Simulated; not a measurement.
Start from InSe in the beta-GaS type structure (space group P6_3/mmc, No. 194; a = 4.0166 Å, c = 16.9326 Å; layered, stacked along the Cartesian z axis).

Calculations: Kohn–Sham DFT with the r2SCAN+rVV10 functional, run with PAW and 500 eV plane waves, without spin-orbit coupling.

Before the change:

- Lattice parameter a: 4.017 Å

It is then changed as follows: the layers are restacked (two layers a cell, second turned by 180° and shifted by a/√3 the other way, start P6_3/mmc; a/√3 is a third of the long diagonal of a hexagonal layer's cell, and shifts in brackets are in units of the in-plane vectors) and relaxed.

Starting cell:

```
CELL_PARAMETERS angstrom
     -2.00829    -3.47846     0.00000
     -2.00829     3.47846     0.00000
      0.00000     0.00000   -16.93265
ATOMIC_POSITIONS crystal
  Se 0.33333 0.66667 0.00000
  In 0.66667 0.33333 0.92507
  In 0.66667 0.33333 0.76055
  Se 0.33333 0.66667 0.68562
  Se 0.33333 0.66667 0.50000
  In 0.00000 0.00000 0.42507
  In 0.00000 0.00000 0.26055
  Se 0.33333 0.66667 0.18562
```

### Question
Predict the new energy relative to the base.

### Answer
The energy rises by 22 meV/atom.

### Question
What does the calculation give for the lattice parameter a after the change?

### Answer
The lattice parameter a drops by 0.0123 Å, from 4.017 Å to 4.004 Å.

Whether these cells are dynamically stable was not tested.
